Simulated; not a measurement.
Starting geometry of a relaxation of a model of amorphous Si28O28, as a machine-learned potential (CHGNet) left it. It is a model cell: composition and starting density were chosen by hand, and all elements were melted together. Formal charges leave 56 electrons over.

```yaml
crystal:
  lattice:
    - [9.84200, 0.00000, 0.00000]
    - [0.00000, 9.84200, 0.00000]
    - [0.00000, 0.00000, 9.84200]
  atoms:
    - { symbol: Si, position: [0.98173, 0.13649, 0.90410] }
    - { symbol: Si, position: [0.17045, 0.54570, 0.03848] }
    - { symbol: Si, position: [0.86262, 0.54993, 0.98644] }
    - { symbol: Si, position: [0.22896, 0.14928, 0.09538] }
    - { symbol: Si, position: [0.87576, 0.74533, 0.84680] }
    - { symbol: Si, position: [0.81751, 0.96682, 0.93778] }
    - { symbol: Si, position: [0.70041, 0.04143, 0.23016] }
    - { symbol: Si, position: [0.90337, 0.44706, 0.42311] }
    - { symbol: Si, position: [0.42250, 0.39072, 0.01084] }
    - { symbol: Si, position: [0.28916, 0.50262, 0.74582] }
    - { symbol: Si, position: [0.10639, 0.73300, 0.81418] }
    - { symbol: Si, position: [0.35020, 0.34164, 0.59877] }
    - { symbol: Si, position: [0.33400, 0.68845, 0.41771] }
    - { symbol: Si, position: [0.86158, 0.96166, 0.50581] }
    - { symbol: Si, position: [0.60982, 0.97386, 0.72107] }
    - { symbol: Si, position: [0.59554, 0.33879, 0.29123] }
    - { symbol: Si, position: [0.07187, 0.71946, 0.46781] }
    - { symbol: Si, position: [0.53583, 0.67757, 0.66889] }
    - { symbol: Si, position: [0.05022, 0.09453, 0.59471] }
    - { symbol: Si, position: [0.35010, 0.98076, 0.58014] }
    - { symbol: Si, position: [0.36587, 0.37826, 0.36743] }
    - { symbol: Si, position: [0.39931, 0.95501, 0.28022] }
    - { symbol: Si, position: [0.57168, 0.32092, 0.52749] }
    - { symbol: Si, position: [0.78023, 0.37887, 0.62034] }
    - { symbol: Si, position: [0.72993, 0.53299, 0.28309] }
    - { symbol: Si, position: [0.75329, 0.60065, 0.70272] }
    - { symbol: Si, position: [0.71159, 0.41092, 0.85386] }
    - { symbol: Si, position: [0.01233, 0.25080, 0.32116] }
    - { symbol: O, position: [0.33748, 0.54218, 0.33759] }
    - { symbol: O, position: [0.72545, 0.96265, 0.60353] }
    - { symbol: O, position: [0.47072, 0.05421, 0.67190] }
    - { symbol: O, position: [0.35244, 0.23859, 0.03058] }
    - { symbol: O, position: [0.17593, 0.69993, 0.96842] }
    - { symbol: O, position: [0.65581, 0.19900, 0.20833] }
    - { symbol: O, position: [0.67565, 0.03018, 0.86128] }
    - { symbol: O, position: [0.00509, 0.16491, 0.73843] }
    - { symbol: O, position: [0.55976, 0.95306, 0.24239] }
    - { symbol: O, position: [0.78256, 0.97633, 0.10220] }
    - { symbol: O, position: [0.47399, 0.69807, 0.51368] }
    - { symbol: O, position: [0.92749, 0.81120, 0.48087] }
    - { symbol: O, position: [0.54991, 0.37842, 0.90596] }
    - { symbol: O, position: [0.30323, 0.01717, 0.16223] }
    - { symbol: O, position: [0.35565, 0.79653, 0.29336] }
    - { symbol: O, position: [0.14998, 0.59413, 0.72079] }
    - { symbol: O, position: [0.19910, 0.02402, 0.63176] }
    - { symbol: O, position: [0.80027, 0.58214, 0.13570] }
    - { symbol: O, position: [0.27820, 0.45558, 0.91657] }
    - { symbol: O, position: [0.79762, 0.02277, 0.36248] }
    - { symbol: O, position: [0.12947, 0.09292, 0.97487] }
    - { symbol: O, position: [0.54840, 0.82225, 0.74973] }
    - { symbol: O, position: [0.01810, 0.48320, 0.99965] }
    - { symbol: O, position: [0.02514, 0.56069, 0.45959] }
    - { symbol: O, position: [0.14061, 0.23605, 0.20758] }
    - { symbol: O, position: [0.08139, 0.19465, 0.46551] }
    - { symbol: O, position: [0.37338, 0.03580, 0.42361] }
    - { symbol: O, position: [0.42092, 0.60294, 0.76272] }
```

Calculation: PBE, scalar-relativistic without spin-orbit coupling (plane waves to 420 eV, PAW). Sampling: the zone centre alone; Fermi-Dirac width 0.02 eV; no spin polarisation. The cell may change its volume and shape.

Cut-offs for bonds: Si-Si 2.60 Å, Si-O 1.92 Å, O-O 1.58 Å. Two cations that share two anions don't count as bonded, nor two that share one unless they lie closer than Si-Si 2.38 Å.

Q: What does the relaxation do?

A: The energy falls by 196 meV/atom in 43 steps, and the largest force component goes from 1.71 to 0.024 eV/Å. Self-consistency was reached. The volume changes by +1.7 %, to 969.4 Å³ (the energy change holds a step of up to some meV/atom where a fresh plane-wave basis is taken at the new cell). Stress components of up to 0.0 GPa stay. Mean coordination at one set of cut-offs (Si counts both Si and O neighbours): Si 3.54 to 3.79, O 2.04 to 2.00. A later run seeded with moments lost them.

Q: Which 6 atoms move most, and how (Å, apart from the cell's own change and a common shift)?

A: 
```json
[
 {"atom": "Si21", "dx": "1.80", "dy": "2.15", "dz": "0.45"},
 {"atom": "O29", "dx": "0.66", "dy": "1.17", "dz": "0.22"},
 {"atom": "O39", "dx": "1.15", "dy": "-0.21", "dz": "0.28"},
 {"atom": "Si12", "dx": "-0.23", "dy": "0.32", "dz": "-1.13"},
 {"atom": "Si28", "dx": "0.82", "dy": "0.48", "dz": "0.72"},
 {"atom": "Si2", "dx": "0.84", "dy": "-0.26", "dz": "-0.75"}
]
```
